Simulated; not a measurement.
## Unnamed-code run on GaN (R3m, 2 atoms in the cell): self-consistent single point

Method: PBE (plane waves, PAW; the unnamed code).

The input file:

Unnamed-code input:
```yaml
crystal:
  lattice:
    - [0.000000, 2.248700, 2.248700]
    - [2.248700, 0.000000, 2.248700]
    - [2.248700, 2.248700, 0.000000]
  atoms:
    - { symbol: Ga, position: [0.006419, 0.006419, 0.006419] }
    - { symbol: N, position: [0.250000, 0.250000, 0.250000] }
basis:
  ecutwfc: 420.0
kpoints:
  mp_grid: { grid: [9, 9, 9] }
hamiltonian:
  xc: pbe
  pseudopotentials: { kind: paw }
scf:
  occupations: { method: fermi_dirac, width: 0.02 }
output:
  forces: true
  eigenvalues: true
  stress: true
```

Output (repeated stretches shortened):

```
WARN dft: RAYON_NUM_THREADS=1 ignored (pool sized by the plan → 1); use --threads N
Pseudopotentials: kind: paw
Pseudopotential: Ga, paw, valence charge 13
Pseudopotential: N, paw, valence charge 5
Crystal: 2 atoms, lattice volume = 22.742 Å³
Basis set: ecut = 420 eV, 459 PW (Γ), exchange–correlation on 48×48×48 points (8 copies of the dense FFT grid, shifted against one another)
Bands: 13, of which v1, the nominal top of the filled ones, is band 9 counted from 1 (8 counted from 0)
Symmetry: 6 space group operations
Space group: R3m (ITA 160), of the structure as read, at distance tolerance 2.8e-5 Å
k-points: 85 of 729 (time reversal used)
Initial density: superposition of atomic densities (neutral atoms: chi_scale 0, normalization atom), corrected by the library's trained network
Initial wavefunctions: pseudopotential atomic-orbital guess
Eigensolver: davidson
Functional: x = pbe(κ = 0.804, μ = 0.2195149727645171), c = pbe(β = 0.06672455060314922)
SCF iter   1: F=—  HF=-4167.875365 eV  |F-HF|=—  |Δ(HF+E_count)|=         —  Δρ=6.44e-4  dr2=2.96e-5  ethr=1.77e-3  ⟨swp⟩=5.0  Hψ=5859  notcnv=0
all-band conjugate gradients solve this SCF's bands
preconditioner: auto → none
SCF iter   2: F=—  HF=-4167.875675 eV  |F-HF|=—  |Δ(HF+E_count)|=   3.10e-4  Δρ=3.46e-4  dr2=8.79e-6  ethr=1.64e-7  ⟨swp⟩=2.8  Hψ=2698  notcnv=0
SCF iter   3: F=—  HF=-4167.875718 eV  |F-HF|=—  |Δ(HF+E_count)|=   4.34e-5  Δρ=1.32e-4  dr2=1.33e-6  ethr=4.88e-8  ⟨swp⟩=2.0  Hψ=1791  notcnv=0
SCF iter   4: F=—  HF=-4167.875726 eV  |F-HF|=—  |Δ(HF+E_count)|=   8.18e-6  Δρ=2.34e-5  dr2=9.98e-8  ethr=7.40e-9  ⟨swp⟩=2.0  Hψ=1870  notcnv=0
iter 5 did not close the SCF: its close was put off for the readings that it lacked (scf_convergence_deferred on its scf_iter line)
SCF iter   5: F=-4167.875726 eV  HF=-4167.875726 eV  |F-HF|=1.49e-9  |Δ(HF+E_count)|=   4.81e-8  Δρ=1.03e-5  dr2=8.94e-9  ethr=5.54e-10  ⟨swp⟩=2.0  Hψ=1870  notcnv=0
SCF iter   6: F=-4167.875726 eV  HF=-4167.875726 eV  |F-HF|=5.37e-11  |Δ(HF+E_count)|=   4.04e-9  Δρ=1.39e-6  dr2=1.61e-10  ethr=4.96e-11  ⟨swp⟩=1.7  Hψ=3672  notcnv=0
SCF 1 converged in 6 iterations: F = -4167.875726 eV  dr2 = 1.61e-10
SCF converged after 6 iterations
Free energy (F): -4167.875726 eV
Harris-Foulkes:  -4167.875726 eV  (|F-HF|=5.37e-11)
Internal energy: -4167.875726 eV  (E = F + TS)
E sigma→0 (E₀):  -4167.875726 eV
Fermi energy:    10.661726 eV
--- Per-component energies (eV) ---
  E_band       = -4.142293
  E_kinetic    = 247.429278
  E_local      = -1945.306457  (includes V_loc(G=0)·N_el)
  E_nonlocal   = 474.320835
  E_hartree    = 895.409171
  E_xc         = -128.930300
  E_vxc        = -134.308408  (∫ρ·V_xc dr)
  E_paw        = -2120.207127  (= ΣΔE_a)
  E_vpaw       = -437.095463  (= ΣTr[D̂ρ^β])
  E_aug_tail   = 0.000103  (compensation charges beyond the density's cutoff)
  E_ewald      = -1590.591230
  E_smearing   = -0.000000  (= −TS)
  E_closure    = -0.000000  (closes the sum)
  Σ components = -4167.875726   (vs F -4167.875726, Δ=0.00e0)
--- Forces (eV/Å), atoms counted from 1 ---
  atom   1  Ga    -0.41495316    -0.41495316    -0.41495316
  atom   2  N      0.41495242     0.41495242     0.41495242
  max |Σ_I F_I| component: 7.33e-7 eV/Å
--- Stress (GPa, compression-positive) ---
        6.567295       2.080938       2.080938
        2.080938       6.567295       2.080938
        2.080938       2.080938       6.567295
  P = ⅓ Tr σ = 6.5673 GPa (65.673 kbar)
  The stress holds the Pulay correction. Without it, at fixed plane waves, as pw.x and ABINIT print it: P = 6.0513 GPa
--- Band table (eV; the first three rows and the last of 85) ---
  k-point 0: bands = ["-6.2480", "-3.7647", "-3.7405", "-3.7405", "-3.4274", "-3.4274", "9.6276", "9.8033", "9.8033", "11.5061", "20.0555", "20.0555", "20.2132"]
  k-point 1: bands = ["-6.1145", "-3.7509", "-3.7250", "-3.6861", "-3.4290", "-3.4287", "8.4900", "9.5165", "9.6831", "12.4971", "19.4643", "20.2158", "20.4286"]
  k-point 2: bands = ["-5.7953", "-3.7136", "-3.6923", "-3.4647", "-3.4263", "-3.4246", "6.4420", "9.1975", "9.3984", "13.6364", "18.6529", "20.3776", "20.7302"]
  k-point 84: bands = ["-5.2879", "-3.6474", "-3.6247", "-3.3971", "-3.3815", "-2.0701", "2.7060", "7.9975", "8.6210", "15.2199", "17.8209", "20.1635", "20.5791"]
```

The run converged in 6 iterations.

The starting cell has typed, rounded lattice constants, without a prior relaxation at this level. Its lattice was rescaled by up to half a per cent. One atom was moved a little off its site on purpose. With a pressure of about 7 GPa the cell is away from its equilibrium volume at this level. The unnamed code's pressure includes its estimate of the finite-basis (Pulay) stress. Without the estimate this run gives 6.05 GPa.
